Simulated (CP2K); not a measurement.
CP2K 2026.2, DFT, PBE, Gaussian and plane waves, DZVP-MOLOPT bases, GTH-PBE potentials: a series of growing systems, each on 24 ranks. The basis is held over the series, while the k mesh shrinks as the cell grows: 10×10×10 for 8 atoms, 6×10×10 for 12, 6×6×10 for 18, and 6×6×6 for 27 and more. Neither is claimed converged.

* **SCF method**: diagonalisation with mixing (no OT or OUTER_SCF section)
* **task**: scf
* **basis**: W=DZVP-MOLOPT-SR-GTH-q14
* **GLOBAL/RUN_TYPE**: ENERGY_FORCE
* **GLOBAL/PRINT_LEVEL**: LOW
* **QS/METHOD**: GPW
* **QS/EPS_DEFAULT**: 1e-12
* **MGRID/CUTOFF**: 400 Ry
* **MGRID/REL_CUTOFF**: 50 Ry
* **SCF/SCF_GUESS**: ATOMIC
* **SCF/EPS_SCF**: 1e-06
* **SCF/MAX_SCF**: 150
* **SCF/DIAGONALIZATION/ALGORITHM**: STANDARD
* **SCF/MIXING/METHOD**: BROYDEN_MIXING
* **SCF/MIXING/ALPHA**: 0.15
* **SCF/MIXING/NBUFFER**: 8
* **SCF/SMEAR/METHOD**: FERMI_DIRAC
* **SCF/SMEAR/ELECTRONIC_TEMPERATURE**: [K] 1000
* **GLOBAL/PREFERRED_DIAG_LIBRARY**: ELPA (default)
* **SCF/MIXING/BETA**: 0.5 (default)
* **MGRID/NGRIDS**: 4 (default)

Machine: one whole node, AMD EPYC (Zen 5), 96 cores on 1 socket, no SMT, 12 L3 cache groups.

Times are wall-clock medians of two to five runs, from launch to exit, with nothing else on the machine. Unless noted, each process is bound to its own block of adjacent cores. Build: conda-forge: MPICH, OpenMP, OpenBLAS, FFTW, ScaLAPACK, ELPA, COSMA, DBCSR on BLAS. Other compilers and libraries give other times. Scratch files lie in a memory file system.

Measured:

| system | SCF/ADDED_MOS | basis functions | SCF steps | wall time | peak memory |
|---|---|---|---|---|---|
| bcc W, atoms displaced (W8), 8 atoms | 13 | 208 | 14 | 8.70 s | 5.0 GiB |
| bcc W, atoms displaced (W12), 12 atoms | 20 | 312 | 16 | 10.2 s | 5.2 GiB |
| bcc W, atoms displaced (W18), 18 atoms | 30 | 468 | 17 | 16.2 s | 5.3 GiB |
| bcc W, atoms displaced (W27), 27 atoms | 45 | 702 | 17 | 19.5 s | 7.6 GiB |

Still to run:

```tsv
system	SCF/ADDED_MOS	basis functions
bcc W, atoms displaced (W36), 36 atoms	60	936
bcc W, atoms displaced (W48), 48 atoms	80	1248
```

Problem. How long do the larger ones take, and how steeply does the time grow?

Solution. The two largest measured give a power of ln(19.5/16.2) / ln(27/18) = 0.46 in the count of atoms; the table sets what it predicts beside the runs.

```json
[
 {"system": "bcc W, atoms displaced (W36), 36 atoms", "time by that power": "22 s", "SCF steps": "15", "wall time": "19.4 s", "peak memory": "9.5 GiB"},
 {"system": "bcc W, atoms displaced (W48), 48 atoms", "time by that power": "25 s", "SCF steps": "16", "wall time": "26.8 s", "peak memory": "11 GiB"}
]
```

From the smallest system to the largest the time grows as the power 0.6 of the count of atoms; from step to step the powers are 0.4, 1.1, 0.5, -0.0, 1.1. Up to 27 atoms the k mesh shrinks as the cell grows, so the first three steps and the overall power don't show the growth at a fixed mesh.
